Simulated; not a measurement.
Defect migration in fcc Ag: Zr-vacancy pair (Zr on one host Ag site, one Ag site vacant), neutral cell. Computed with PBE, PAW (plane waves to 420 eV).

Cell of 32 host sites held at the relaxed PBE lattice; a 2×2×2 k-point mesh shifted by half a step; Fermi-Dirac width 0.10 eV, spin-restricted; finite-size errors left in. No zero-point or tunnelling terms. Forms of the defect that were not tried may lie lower.

Barriers: single points on a 4×4×4 k-point mesh shifted by half a step at the bands' geometries (they differ from the bands' own by up to 0.35 eV, and are uncertain by about as much).

The step: Zr and the vacancy change places (Zr-vacancy distance between ideal sites 2.93 Å throughout); the atom moves 2.80 Å along (0.00, 0.48, 0.48) of the unit cell; the moving atom starts with neighbours 4 Ag at 2.91, 2 Ag at 2.93, 4 Ag at 2.96, Ag at 2.97 Å and ends with 4 Ag at 2.91, 2 Ag at 2.93, 4 Ag at 2.96, Ag at 2.97 Å.

Question: What is the computed migration barrier of this step (PBE, PAW)?

Answer: 0.64 eV, the same both ways. At the saddle the moving atom has neighbours 4 Ag at 2.78, 4 Ag at 3.17 Å. The saddle point's order was not checked, and it lies on a symmetry element of the cell, where a band can be held.
